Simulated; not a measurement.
# What Be on a C site, symmetric start does to TaC

Start from a 16-atom supercell of TaC in the rock salt structure (space group Fm-3m, No. 225; a = 4.462 Å) at its relaxed geometry.

The change: a neutral Be on a C site, symmetric start, atoms relaxed at fixed cell.

All numbers come from r2SCAN/PAW, no spin-orbit coupling. k-mesh 7×7×7 (Γ-centred); smearing 0.05 eV (Fermi–Dirac).

```csv
quantity,base,changed,shift
pressure,0.0 GPa,6.4 GPa,+6.45 GPa
energy gained by relaxation,–,0.09 eV,–
largest displacement of a host atom from its site in the perfect cell,–,0.04 Å,–
mean distance from the defect site to its nearest host atoms,2.23 Å,2.27 Å,+0.04 Å
```

In so small a cell the defect repeats every few ångströms: this is an ordered compound, not a dilute defect. The defect started on the symmetric site and kept its symmetry, so it may sit on a saddle. The final runs are not spin-polarised. An odd electron count without spin: TaC. The defect cell is not spin-polarised.
